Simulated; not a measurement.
**A self-consistent single point of YbSi (Cmcm, 4 atoms in the cell) with the unnamed code**

Method: PBEsol, PAW files made with PBE (plane waves; the unnamed code).

Input as run:

Unnamed-code input:
```yaml
# YbSi
crystal:
  lattice:
    - [2.27035500, -5.30911500, 0.00000000]
    - [2.27035500, 5.30911500, 0.00000000]
    - [0.00000000, 0.00000000, 3.88198000]
  atoms:
    - { symbol: Yb, position: [0.13826000, 0.86174000, 0.75000000] }
    - { symbol: Yb, position: [0.86174000, 0.13826000, 0.25000000] }
    - { symbol: Si, position: [0.43065000, 0.56935000, 0.75000000] }
    - { symbol: Si, position: [0.56935000, 0.43065000, 0.25000000] }
kpoints:
  mp_grid: { grid: [6, 6, 7] }
hamiltonian:
  xc: pbesol
  pseudopotentials: { paw: { folder: ./paw }, kind: paw }
scf:
  occupations: { method: gaussian, width: 0.1 eV }
output:
  forces: true
  eigenvalues: true
  stress: true
```

Output, abridged:

```
WARN basis.ecutwfc = 420 eV, the default
WARN dft: RAYON_NUM_THREADS=1 ignored (pool sized by the plan → 1); use --threads N
Pseudopotentials: kind: paw
Pseudopotential: Yb, paw, valence charge 24
Pseudopotential: Si, paw, valence charge 4
Crystal: 4 atoms, lattice volume = 93.583 Å³
Basis set: ecut = 420 eV, 1843 PW (Γ), exchange–correlation on 80×80×54 points (8 copies of the dense FFT grid, shifted against one another)
Bands: 34, of which v1, the nominal top of the filled ones, is band 28 counted from 1 (27 counted from 0)
Symmetry: 8 space group operations
Space group: Cmcm (ITA 63), of the structure as read, at distance tolerance 4.5e-5 Å
k-points: 52 of 252
PAW frozen core: Yb, regenerated for the run's functional, and the local potential with it
PAW frozen core: Si, regenerated for the run's functional, and the local potential with it
Initial density: superposition of atomic densities (chi_scale 0.1, normalization cell)
Initial wavefunctions: pseudopotential atomic-orbital guess
Eigensolver: davidson
Functional: x = pbesol(κ = 0.804, μ = 0.12345679012345678), c = pbesol(β = 0.046)
SCF iter   1: F=—  HF=-28599.523919 eV  |F-HF|=—  |Δ(HF+E_count)|=         —  Δρ=3.51e-2  dr2=2.11e0  ethr=3.10e-3  ⟨swp⟩=8.1  Hψ=9650  notcnv=0
all-band conjugate gradients solve this SCF's bands
preconditioner: auto → Kerker (q_TF=auto, 2.505 Å⁻¹)
SCF iter   2: F=—  HF=-28599.341646 eV  |F-HF|=—  |Δ(HF+E_count)|=   1.82e-1  Δρ=2.39e-2  dr2=1.02e0  ethr=3.10e-3  ⟨swp⟩=2.5  Hψ=2421  notcnv=0  defer=23
SCF iter   3: F=—  HF=-28599.185156 eV  |F-HF|=—  |Δ(HF+E_count)|=   1.56e-1  Δρ=5.56e-3  dr2=2.61e-2  ethr=1.83e-3  ⟨swp⟩=4.2  Hψ=3594  notcnv=0  defer=57
SCF iter   4: F=—  HF=-28599.175175 eV  |F-HF|=—  |Δ(HF+E_count)|=   9.98e-3  Δρ=1.93e-3  dr2=3.11e-3  ethr=4.66e-5  ⟨swp⟩=2.3  Hψ=3729  notcnv=0  defer=58
SCF iter   5: F=—  HF=-28599.174762 eV  |F-HF|=—  |Δ(HF+E_count)|=   4.13e-4  Δρ=8.62e-4  dr2=1.06e-3  ethr=5.55e-6  ⟨swp⟩=2.2  Hψ=3158  notcnv=0  defer=58
SCF iter   6: F=—  HF=-28599.174744 eV  |F-HF|=—  |Δ(HF+E_count)|=   1.74e-5  Δρ=6.84e-4  dr2=2.94e-4  ethr=1.89e-6  ⟨swp⟩=2.2  Hψ=3190  notcnv=0  defer=58
SCF iter   7: F=—  HF=-28599.174718 eV  |F-HF|=—  |Δ(HF+E_count)|=   2.57e-5  Δρ=2.09e-4  dr2=2.59e-5  ethr=5.24e-7  ⟨swp⟩=2.3  Hψ=2411  notcnv=0  defer=58
SCF iter   8: F=—  HF=-28599.174705 eV  |F-HF|=—  |Δ(HF+E_count)|=   1.37e-5  Δρ=1.10e-4  dr2=1.42e-5  ethr=4.62e-8  ⟨swp⟩=2.4  Hψ=3670  notcnv=0  defer=58
SCF iter   9: F=—  HF=-28599.174704 eV  |F-HF|=—  |Δ(HF+E_count)|=   9.00e-7  Δρ=3.68e-5  dr2=7.34e-7  ethr=2.54e-8  ⟨swp⟩=2.3  Hψ=3058  notcnv=0  defer=58
SCF iter  10: F=-28599.174704 eV  HF=-28599.174704 eV  |F-HF|=7.71e-8  |Δ(HF+E_count)|=   3.00e-7  Δρ=8.18e-6  dr2=8.92e-8  ethr=1.79e-10  ⟨swp⟩=15.1  Hψ=14223  notcnv=0
SCF 1 converged in 10 iterations: F = -28599.174704 eV  dr2 = 8.92e-8
SCF converged after 10 iterations
Free energy (F): -28599.174704 eV
Harris-Foulkes:  -28599.174704 eV  (|F-HF|=7.71e-8)
Internal energy: -28599.157287 eV  (E = F + TS)
E sigma→0 (E₀):  -28599.165995 eV
Entropy (-TS):   -0.017417 eV (-4.354 meV/atom)
Fermi energy:    10.868365 eV
--- Per-component energies (eV) ---
  E_band       = 61.627495
  E_kinetic    = 772.203837
  E_local      = -13789.993651  (includes V_loc(G=0)·N_el)
  E_nonlocal   = 1949.463104
  E_hartree    = 6025.280679
  E_xc         = -432.915229
  E_vxc        = -471.174580  (∫ρ·V_xc dr)
  E_paw        = -15795.606231  (= ΣΔE_a)
  E_vpaw       = -449.416246  (= ΣTr[D̂ρ^β])
  E_aug_tail   = 0.000096  (compensation charges beyond the density's cutoff)
  E_ewald      = -7329.907450
  E_core_change = 2.317558  (= ΣΔE_core)
  E_smearing   = -0.017417  (= −TS)
  E_closure    = -0.000000  (closes the sum)
  Σ components = -28599.174704   (vs F -28599.174704, Δ=0.00e0)
--- Forces (eV/Å), atoms counted from 1 ---
  atom   1  Yb    -0.00000000    -0.02733367     0.00000000
  atom   2  Yb     0.00000000     0.02733367     0.00000000
  atom   3  Si    -0.00000000     0.33322206     0.00000000
  atom   4  Si     0.00000000    -0.33322206     0.00000000
  max |Σ_I F_I| component: 1.11e-16 eV/Å
--- Stress (GPa, compression-positive) ---
       -7.322971      -0.000000      -0.000000
       -0.000000      -4.451526       0.000000
       -0.000000       0.000000      -4.956943
  P = ⅓ Tr σ = -5.5771 GPa (-55.771 kbar)
  The stress holds the Pulay correction. Without it, at fixed plane waves, as pw.x and ABINIT print it: P = -5.6183 GPa
--- Band table (eV; the first three rows and the last of 52) ---
  k-point 0: bands = ["-40.4794", "-40.4607", "-12.9455", "-12.8174", "-12.7780", "-12.7565", "-12.6528", "-12.6346", "0.5220", "5.4695", "8.0344", "8.4536", "9.0365", "10.2136", "10.4217", "10.5075", "10.5219", "10.5304", "10.5509", "10.5575", [...]
  k-point 1: bands = ["-40.4779", "-40.4611", "-12.9298", "-12.8127", "-12.7772", "-12.7750", "-12.6639", "-12.6639", "0.7297", "5.4852", "7.8567", "8.2366", "8.5039", "10.3780", "10.4645", "10.4729", "10.5278", "10.5285", "10.5459", "10.5595", [...]
  k-point 2: bands = ["-40.4741", "-40.4624", "-12.8881", "-12.8133", "-12.8011", "-12.7765", "-12.7305", "-12.6968", "1.3379", "4.9070", "7.1901", "8.6645", "8.7281", "10.0764", "10.3062", "10.4930", "10.5294", "10.5321", "10.5400", "10.5577", [...]
  k-point 51: bands = ["-40.4677", "-40.4668", "-12.9356", "-12.9240", "-12.7977", "-12.7708", "-12.6781", "-12.6665", "2.5598", "3.7858", "6.6689", "7.8342", "9.2134", "9.6923", "10.5062", "10.5124", "10.5254", "10.5275", "10.5427", "10.5482", [...]
```

The run converged in 10 iterations.

The starting cell comes from a database of computed structures (which also holds hypothetical and non-ambient phases and stackings), without a prior relaxation at this level. Spin-orbit coupling is off. Spin polarisation is off and no Hubbard U is set: Yb's 4f bands come out essentially filled, just below the Fermi level (divalent Yb), and the local 4f moment that trivalent Yb would carry can't form. This run therefore doesn't settle the valence or magnetism of real YbSi. With a pressure of about -6 GPa the cell is away from its equilibrium volume at this level. The unnamed code's pressure includes its estimate of the finite-basis (Pulay) stress.
